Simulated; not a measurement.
A self-consistent single point of CaF2 (Fm-3m, 3 atoms in the cell) with the unnamed code.

Method of the run: PBE (plane waves, PAW; the unnamed code).

```
CELL_PARAMETERS angstrom
      0.00000     2.73541     2.73541
      2.73541     0.00000     2.73541
      2.73541     2.73541     0.00000
ATOMIC_POSITIONS crystal
  Ca 0.00000 0.00000 0.00000
  F  0.75000 0.75000 0.75000
  F  0.25000 0.25000 0.25000
```

Reference input (self-consistent single point, DFT, HSE06, plane waves, default PAW files made with PBE): basis.ecutwfc = 420 eV; kpoints.mp_grid.grid = 7 7 7; hamiltonian.xc = hse06; hamiltonian.pseudopotentials = {kind: paw} (the program's default PAW files); scf.occupations.method = fixed. This run's input differs from it in these lines:

Unnamed-code input:
```diff
@@ -15,3 +15,3 @@
 hamiltonian:
-  xc: hse06
+  xc: pbe
   pseudopotentials: { kind: paw }
```

Output (repeated stretches shortened):

```
SCF iter   1: F=—  HF=-3439.805711 eV  |F-HF|=—  |Δ(HF+E_count)|=         —  Δρ=8.75e-4  dr2=2.01e-4  ethr=1.77e-3  ⟨swp⟩=4.5  Hψ=1590  notcnv=0  defer=17
all-band conjugate gradients solve this SCF's bands
preconditioner: auto → none
SCF iter   2: F=—  HF=-3439.806118 eV  |F-HF|=—  |Δ(HF+E_count)|=   4.07e-4  Δρ=1.13e-3  dr2=3.84e-4  ethr=8.38e-7  ⟨swp⟩=2.1  Hψ=765  notcnv=0  defer=37
SCF iter   3: F=—  HF=-3439.806048 eV  |F-HF|=—  |Δ(HF+E_count)|=   7.00e-5  Δρ=3.88e-4  dr2=5.08e-5  ethr=8.38e-7  ⟨swp⟩=2.0  Hψ=469  notcnv=0  defer=34
SCF iter   4: F=—  HF=-3439.805812 eV  |F-HF|=—  |Δ(HF+E_count)|=   2.36e-4  Δρ=7.47e-5  dr2=1.43e-6  ethr=2.12e-7  ⟨swp⟩=2.0  Hψ=531  notcnv=0  defer=31
iter 5 did not close the SCF: its close was put off for the readings that it lacked (scf_convergence_deferred on its scf_iter line)
SCF iter   5: F=-3439.805816 eV  HF=-3439.805816 eV  |F-HF|=3.94e-8  |Δ(HF+E_count)|=   3.75e-6  Δρ=1.78e-5  dr2=7.49e-8  ethr=5.95e-9  ⟨swp⟩=2.8  Hψ=556  notcnv=0  defer=34
SCF iter   6: F=-3439.805816 eV  HF=-3439.805816 eV  |F-HF|=5.04e-10  |Δ(HF+E_count)|=   3.23e-9  Δρ=3.08e-6  dr2=2.63e-9  ethr=3.12e-10  ⟨swp⟩=4.2  Hψ=1773  notcnv=0
SCF 1 converged in 6 iterations: F = -3439.805816 eV  dr2 = 2.63e-9
Free energy (F): -3439.805816 eV
Internal energy: -3439.805816 eV  (E = F + TS)
E sigma→0 (E₀):  -3439.805816 eV
Fermi energy:    3.250019 eV
--- Forces (eV/Å), atoms counted from 1 ---
  atom   1  Ca    -0.00000000     0.00000000     0.00000000
   [... zero for the other atoms too ...]
--- Stress (GPa, compression-positive) ---
        1.786124       0.000000       0.000000
        0.000000       1.786124      -0.000000
        0.000000      -0.000000       1.786124
  P = ⅓ Tr σ = 1.7861 GPa (17.861 kbar)
  The stress holds the Pulay correction. Without it, at fixed plane waves, as pw.x and ABINIT print it: P = 1.2169 GPa
```

The run converged in 6 iterations. Against the reference run the pressure goes from -0.15 to 1.79 GPa and the gap on the mesh goes from 9.369 to 7.302 eV. The full log also holds: “iter 5 did not close the SCF: its close was put off for the readings that it lacked (scf_convergence_deferred on its scf_iter line)”.

The starting cell comes from a database of computed structures (which also holds hypothetical and non-ambient phases and stackings), without a prior relaxation at this level. Its lattice was rescaled by a random factor within 2.5 % of one. The unnamed code's pressure includes its estimate of the finite-basis (Pulay) stress. Without the estimate this run gives 1.22 GPa.
